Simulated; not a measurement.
CsCl-type SrTe (model structure): properties by level of theory

| level (code) | lattice parameter a (Å) | formation enthalpy (eV/atom) |
|---|---|---|
| LDA | 3.965 | -1.574 |
| PBE | 4.085 | -1.509 |
| HSE06 | 4.069 | -1.698 |

Caveats: formation enthalpies are taken against fcc Sr and trigonal Te. Sr is a metal, where hybrids are sensitive to the k mesh, which can shift the HSE06 formation enthalpy; SrTe itself has a gap at all three levels. The program's density-functional and Hartree–Fock values are scalar-relativistic unless marked +SOC, with PAW data made under PBE.

The computed numbers hold no vibrational or temperature effects.

A model structure was made by putting elements into a prototype or built by hand; it is no filed structure, need not be a known phase, and can be a saddle point held by its symmetry.

The program is a code for electronic structure.
